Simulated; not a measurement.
Relaxation of the outer planes of the (112) (indexed on the two-atom tetragonal cell) surface of TiAl in its 1x1 cell (cut with top plane Al + Ti, bottom plane Al + Ti), outermost plane spacing 1.43 Å in the ideal cut.

All values below come from PBE (plane waves to 420 eV, PAW).

Set-up: 16 atoms, Al8Ti8, 10.0 Å thick at the start (thin: gaps and levels are the slab's own); mesh 10x7x1; 0.1 eV smearing; dipole correction on; all atoms relaxed; symmetry of the start imposed; no spin, no spin-orbit, no U.

```
plane    atoms  bulk spacing to the next (Å)  relaxed spacing (Å)  change (%)         rumpling (Å)
-----  -------  ----------------------------  -------------------  ----------  -------------------
1      Ti + Al                         1.425                  ___         ___                  ___
2      Ti + Al                         1.425                1.425         0.0  0.14 (Al outermost)
```

What belongs in the gaps?


- 1, relaxed spacing (Å): 1.364
- 1, change (%): -4.3
- 1, rumpling (Å): 0.11 (Al outermost)
